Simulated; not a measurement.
# Hypothetical CdI2 type HfO2, point defects

Base system: a 12-atom supercell of HfO₂ in the CdI2 type structure (space group P-3m1, No. 164; a = 3.2085 Å, c = 4.5149 Å; a hypothetical phase, not in the database extracts checked; layered, stacked along the Cartesian z axis) at its relaxed geometry.

One neutral defect a cell, atoms relaxed at fixed cell.

Computed with DFT with PBEsol-D3(BJ), PAW potentials and a 420 eV plane-wave cutoff, scalar-relativistic without spin-orbit coupling.

| change | pressure | largest displacement of a host atom from its site in the perfect cell | energy gained by relaxation |
|---|---|---|---|
| perfect supercell | 0.0 GPa | – | – |
| Hf vacancy, symmetric start | 0.4 GPa | 0.18 Å | 0.40 eV |
| H interstitial (started 2.26 Å from the nearest host atom), symmetric start | 1.8 GPa | 0.02 Å | – |
| O vacancy, symmetric start | -0.6 GPa | 0.32 Å | 0.12 eV |
| Hf on a O site (antisite), symmetric start | 2.4 GPa | 0.22 Å | 12.99 eV |

Other magnetic orders, which the real material may have, were not ruled out. In so small a cell the defect repeats every few ångströms: this is an ordered compound, not a dilute defect. A case with no gap was solved on a k-mesh chosen for an insulator, which is coarse for it. The defect started on the symmetric site and kept its symmetry, so it may sit on a saddle. Starting moments died away, wholly or in part, for O vacancy and Hf on a O site (antisite); another magnetic solution may exist.
